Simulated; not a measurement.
# CdSe, response to strain

The reference is CdSe in the wurtzite structure (space group P6_3mc, No. 186; a = 4.383 Å, c = 7.155 Å).

Strains are applied to the cell and any free atomic positions relax.

Level of theory: plane-wave PAW DFT at the PBE level (unnamed code 420 eV), no spin-orbit coupling, earlier PAW set.

```json
[
 {"isotropic strain (%)": "-2.38", "band gap (eV)": "0.70"},
 {"isotropic strain (%)": "0", "band gap (eV)": "0.54"},
 {"isotropic strain (%)": "3.74", "band gap (eV)": "?"},
 {"isotropic strain (%)": "3.81", "band gap (eV)": "0.30"}
]
```

Q: Fit E_g = E₀ + Dε (ε in %) to the rows shown and predict the withheld row.

A: Least squares on the printed values gives E₀ = 0.54 eV, D = -64.5 meV per % of strain (largest residual 0.00 eV); this predicts 0.30 eV, and the run gives 0.31 eV, in agreement.

Semilocal Kohn–Sham gaps tend to fall short of experiment. Stability against distortions was not tested.
